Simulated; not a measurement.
ZnTe under load (space group Imm2), r2SCAN with spin-orbit coupling, rigid bands. Condition of this run: uniaxial stress along [110] of -1 GPa (compression positive) (the target of the relaxation). Band gap 1.44 eV, N_c = 9.60e17 cm⁻³ and N_v = 6.98e18 cm⁻³ at 300 K, conductivity masses along x (a = (0.02, 3.08, 3.03) Å; b = (3.08, 0.02, 3.03) Å; c = (3.10, 3.10, 0.00) Å) of 0.116 mₑ (electrons) and 0.447 mₑ (holes). Take k_BT = 0.02585 eV.

Task: A film of it is 8 nm thick, with its normal along the direction named. Estimate the confinement energies in an infinite well.

Result: ħ²π²/(2m t²) = 0.376 eV·nm²/(m/mₑ × t²) gives 50.7 meV for electrons and 13.1 meV for holes, so the gap would widen to about 1.50 eV. Finite barriers and nonparabolic bands lower this, and with several valleys or bands the heaviest mass along the normal sets the lowest level, not this average.

Task: Find the intrinsic carrier density and the intrinsic Fermi level.

Result: n_i = √(N_c N_v) exp(−E_g/2k_BT) = 2.59e18 × exp(−27.85) = 2.1e6 cm⁻³. The level lies (k_BT/2) ln(N_v/N_c) = 26 meV from mid-gap (positive towards the conduction band). Each 0.1 eV added to the gap lowers n_i by a factor of 6.9.

Task: What thermal injection velocity √(2k_BT/πm) limits a ballistic channel along the direction named?

Result: 1.58e7 cm/s for electrons and 8.05e6 cm/s for holes, a ratio of √(m_h/m_e) = 1.96, for dilute carriers.

Rigid bands with the computed gap; masses take one relaxation time for all states.
